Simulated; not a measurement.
**By hand: formation energy of the neutral N_O + V_Mg in MgO (rock salt, Fm-3m)**

Consider the formation energy of the neutral N_O + V_Mg in MgO (rock salt, Fm-3m). Reaction: 32 MgO (rock salt) + 1/2 N2 (gas) → cell A + Mg (hcp) + 1/2 O2 (gas).

A: a supercell of 64 sites of MgO (rock salt, Fm-3m) with one empty Mg site amid 5 O and the N; N on an O site (5 Mg at 2.21–2.30 Å); the closest two of these centres are 2.0 Å apart; an odd number of electrons; spin state with PBE: net moment 3.0 μB a cell.

Method: PAW, neutral cells at 0 K with nuclei at rest, on structures from PBE. The program runs with its default PAW set. Other levels take these structures. The lattices are those relaxed with PBE, so at other levels the solids can be strained, which adds to the spread. Larger cells are relaxed from a start prepared with the learned potential CHGNet, on a coarser mesh till forces fall under 0.03 eV/Å, which some starts already meet. A dispersion term (D3(BJ), or D4 for r2SCAN) was computed beside these levels and is taken off wherever the name lacks it. The PAW files were made for PBE and serve at the other functionals too. Space groups of crystals are read within 0.01 Å. Spin states are those reached from the starting moments, not proven ground states. Mesh and cell size may move defect energies by 0.1 eV or more. The value holds for the reservoirs listed. Mg metal and O2 gas can't both be in equilibrium with MgO, since they would react to form it, so the value lies above that at either the Mg-rich or the O-rich limit.

Total energies of the cells in eV, at zero smearing width. They compare only within one column; the weights balance every element.

```csv
cell,atoms,weight,PBE,PBEsol
A: MgO:N_O + V_Mg,63,+1,-77694.62564,-77122.42674
Mg (hcp),2,+1/2,-3847.60604,-3824.10091
MgO (rock salt),64,−1,-79812.44770,-79227.66135
O2 (gas),2,+1/2,-1129.93688,-1116.56354
N2 (gas),2,−1/2,-768.02626,-756.94351
```

PBE: (-77694.62564) + 1/2 × (-3847.60604) − (-79812.44770) + 1/2 × (-1129.93688) − 1/2 × (-768.02626) = 13.064 eV.

PBEsol: (-77122.42674) + 1/2 × (-3824.10091) − (-79227.66135) + 1/2 × (-1116.56354) − 1/2 × (-756.94351) = 13.374 eV.
